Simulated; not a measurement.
A calculation on TaS2 (P6₃/mmc, No. 194; undistorted form, which takes a superstructure on cooling) returned lattice constant a 3.341 Å, lattice parameter c 13.920 Å, equilibrium volume per atom 22.43 Å³/atom.

For reference: equilibrium volume per atom 19.18 Å³/atom (measured, temperature not stated, copied from a table, unchecked, not corrected to a static lattice; as tabulated in doi:10.1107/S0108270190000014).

### Question
Which level of theory produced these numbers?
(A) PBE
(B) PBEsol
(C) PBE-D3(BJ)
(D) PBE-D4

### Answer
A, PBE

The others give: PBEsol 3.294 Å, 12.094 Å, 18.93 Å³/atom; PBE-D3(BJ) 3.301 Å, 11.736 Å, 18.45 Å³/atom; PBE-D4 3.311 Å, 11.979 Å, 18.96 Å³/atom.

Unless a cell is named, each level is at its own relaxed cell (PBE 22.43, PBE-D3(BJ) 18.45, PBE-D4 18.96, PBEsol 18.93 Å³/atom).

The program's density-functional and Hartree–Fock values are scalar-relativistic unless marked +SOC, with PAW data made under PBE.
